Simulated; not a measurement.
Formation energies carbides, borides, silicides and germanides: r2SCAN from PBE

Each is the energy of the compound less that of its elements in their usual solids (graphite, black P, α-B, solid Br, I and Hg) or diatomic gases, per atom. Values in eV/atom. Rows that turn metallic or change their spin order between the two levels are left out. The site moment of elemental Ni, the reference for the nickel silicides, rises from 0.67 μB with PBE to 0.81 μB with r2SCAN.

All numbers come from an electronic-structure code, plane waves with PAW, its PAW set soft_1, cutoff 420 eV, 500 eV for r2SCAN. The structures are at rest with PBE; other levels are single points on them. Neutral cells; Fermi-Dirac smearing of at most 0.10 eV in the solids, energies taken to zero width. The lattices are those relaxed with PBE, so at other levels the solids can be strained, which adds to the spread. A dispersion term (D3(BJ), or D4 for r2SCAN) was computed beside these levels and is taken off wherever the name lacks it. Space groups of crystals are read within 0.01 Å. No zero-point or thermal terms. The runs are scalar-relativistic, without spin-orbit coupling. Spin states are those reached from the starting moments, not proven ground states. † marks rows with a model cell or a structure that isn't matched here to a measured phase.

| system | spin state with PBE | PBE | r2SCAN |
|---|---|---|---|
| 1. TiSi2 (Fddd) | solids without spin | -0.56 | -0.53 |
| 2. RuSi (P2₁3) | solids without spin | -0.63 | -0.66 |
| 3. NiSi2 (Fm-3m) | compound without moment; elemental Ni: net moment 0.6 μB a cell | -0.35 | ___ |
| 4. TaSi2 (P6₂22) | solids without spin | -0.48 | -0.45 |
| 5. NiSi (Pnma) | elemental Ni: net moment 0.6 μB a cell | -0.50 | -0.47 |
| 6. RuSi2 (P4₂/mnm) † | solids without spin | -0.18 | -0.18 |
| 7. Mo3Si (A15 (Cr3Si type)) | solids without spin | -0.32 | -0.33 |
| 8. TiSi2 (Cmcm) | solids without spin | -0.57 | -0.55 |

Question: Fit a straight line of the r2SCAN value against the PBE value to the complete rows and predict the withheld entry.

Answer: With x = the PBE value and y = the r2SCAN value, the seven complete rows give Σx = -3.24, Σy = -3.17, Σx² = 1.6506, Σxy = 1.6151. The slope is b = (nΣxy − ΣxΣy)/(nΣx² − (Σx)²) = 0.979 and the intercept a = (Σy − bΣx)/n = 0.000 eV/atom. The fitted rows themselves scatter about the line by 0.02 eV/atom (root mean square; median size 0.02), most for row 2 (-0.04). For row 3, x = -0.35 gives y = 0.000 + (0.979) × (-0.35) = -0.34 eV/atom. The run itself gives -0.34 eV/atom, so the line misses by 0.00 eV/atom.
